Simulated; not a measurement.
Here is the system:

```yaml
crystal:
  lattice:
    - [0.00000, 2.85283, 2.79577]
    - [2.85283, 0.00000, 2.79577]
    - [2.85283, 2.85283, 0.00000]
  atoms:
    - { symbol: Li, position: [0.25000, 0.25000, 0.25000] }
    - { symbol: Li, position: [0.75000, 0.75000, 0.75000] }
    - { symbol: S, position: [0.00000, 0.00000, 0.00000] }
```

No spin polarisation.

The values are results of an electronic-structure code, PBE, PAW, cutoff 420 eV, no SOC, not measurements. Γ-centred 10×10×10 mesh, Fermi–Dirac width 0.05 eV.

Q: What is the computed band gap?

A: 3.28 eV.

Q: What is the computed pressure (mean of the normal stresses, compression positive)?

A: 8.5 kbar.

Q: What is the computed electron mass?

A: 0.62 mₑ along k, 0.35 mₑ across (at X).

The cells carry an imposed strain or load. Masses are band curvatures over ±0.01 Å⁻¹ around the edge. Along k means along the line from Γ to the band edge. Whether these cells are dynamically stable was not tested. The cell was made from Li$_{2}$S in the anti-fluorite structure (space group Fm-3m, No. 225) by this change: uniaxial strain ε_zz = −2.00 %.
